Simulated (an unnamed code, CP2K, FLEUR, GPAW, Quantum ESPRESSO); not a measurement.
## Code comparison for RbCo2As2 (I4/mmm, 5 atoms in the cell)

Self-consistent single point.

```
CELL_PARAMETERS angstrom
     -1.84012     1.84012     6.99773
      1.84012    -1.84012     6.99773
      1.84012     1.84012    -6.99773
ATOMIC_POSITIONS crystal
  Rb 0.00000 0.00000 0.00000
  Co 0.75000 0.25000 0.50000
  Co 0.25000 0.75000 0.50000
  As 0.34152 0.34152 0.00000
  As 0.65848 0.65848 0.00000
```

All programs got the same cell, k-point mesh and kind of occupations (in the unnamed code's words: kpoints.mp_grid.grid = 7 7 7; scf.occupations.method = fermi_dirac; scf.occupations.width = 0.1 eV); potentials, basis and cutoffs are each program's usual ones.

```json
[
 {"code": "GPAW", "model": "PBEsol, GPAW PAW datasets PBEsol (made by gpaw-setup)", "pressure (GPa)": "5.75", "largest force (eV/Å)": "1.088", "k-points": "40", "cutoff": "800 eV"},
 {"code": "Quantum ESPRESSO", "model": "PBEsol, PSlibrary PAW (PBE) pseudopotentials", "pressure (GPa)": "5.64", "largest force (eV/Å)": "1.147", "k-points": "40", "cutoff": "50 Ry"},
 {"code": "CP2K", "model": "PBEsol, GPW, DZVP-MOLOPT-SR-GTH basis, GTH-PBE potentials (GTH_POTENTIALS)", "pressure (GPa)": "7.29", "largest force (eV/Å)": "1.499", "k-points": "172", "cutoff": "grid 600 Ry"},
 {"code": "FLEUR", "model": "PBEsol, all-electron FLAPW (FLEUR), scalar-relativistic valence", "pressure (GPa)": "–", "largest force (eV/Å)": "0.823", "k-points": "40", "cutoff": "Kmax 4.1 1/bohr"},
 {"code": "unnamed code", "model": "PBEsol, PAW files made with PBE", "pressure (GPa)": "4.70", "largest force (eV/Å)": "0.883", "k-points": "40", "cutoff": "420 eV"}
]
```

A dash marks a value that a program does not give, or that is left out as unsure.

The spread over the programs that give each value: pressure within 2.59 GPa; largest force within 0.676 eV/Å.

The starting cell comes from a database of computed structures (which also holds hypothetical and non-ambient phases and stackings), without a prior relaxation at this level. Its lattice was rescaled by a random factor within 2.5 % of one. On the unnamed code's run: Spin polarisation is off; with an odd number of electrons in the cell that forces a metal, and a magnetic state may lie lower. In the base run, with a pressure of about 5 GPa the cell is away from its equilibrium volume at this level.

Question: Why do the programs differ, and what cannot be compared?

Answer: Differences of this kind can come from the potentials, where these differ, and from what each basis and cutoff leave unconverged. The valence holds different numbers of electrons (GPAW 37, Quantum ESPRESSO 37, CP2K 53, FLEUR 69, the unnamed code 73). The zero of total energies and Fermi levels follows the potentials and each program's conventions, so they are not compared here. CP2K uses small atom-centred bases, whose incompleteness enters pressures, forces and empty levels differently from a plane-wave cutoff. FLEUR treats all electrons, but the usual bases taken here (sphere radii, linearisation, local orbitals, empty states) were not tested for convergence, so the values are no reference for the others. The unnamed code's pressure is given at a fixed set of plane waves, as the other plane-wave codes print theirs; with its correction for the finite basis it is 4.75 GPa. The programs reduce the same mesh by symmetry to different extents, which changes the work and not the result.

Left out of this page: ABINIT (stopped by limits of time or memory); SIESTA (unsound by tests on forces, stress, charge or solver warnings).

Keys are those of the unnamed code.
